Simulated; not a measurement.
A computed series for MoSe2: pressure series

Start from MoSe2 in the 2H-MoS2 type structure (space group P6_3/mmc, No. 194; a = 3.305 Å, c = 13.096 Å; layered, stacked along the Cartesian z axis).

Cell and atoms are relaxed at each pressure.

All numbers come from r2SCAN+rVV10/PAW, no spin-orbit coupling.

| change | lattice parameter a | band gap |
|---|---|---|
| base | 3.305 Å | 0.98 eV |
| pressure −1 GPa | ? | 1.10 eV |
| pressure 0.9 GPa | 3.296 Å | 0.91 eV |
| pressure 2.1 GPa | 3.283 Å | 0.84 eV |
| pressure 4.5 GPa | 3.260 Å | 0.72 eV |
| pressure 9 GPa | ? | 0.56 eV |
| pressure 15 GPa | 3.178 Å | 0.39 eV |
| pressure 22.5 GPa | 3.130 Å | ? |
| pressure 30 GPa | 3.089 Å | zero |

Problem. Fill in the withheld entries from the trend.

Solution. 
- pressure −1 GPa, lattice parameter a: 3.317 Å
- pressure 9 GPa, lattice parameter a: 3.222 Å
- pressure 22.5 GPa, band gap: 0.20 eV

Load acts through the strain it causes; cell and atoms are relaxed under it. Stability against distortions was not tested. Competing high-pressure phases were not computed. All final runs are without spin polarisation. Gaps under 0.05 eV, about the width of the smearing, are given as zero. A zero or small gap of MoSe2 under pressure 22.5 GPa and MoSe2 under pressure 30 GPa can be the functional's error rather than a property of the material.
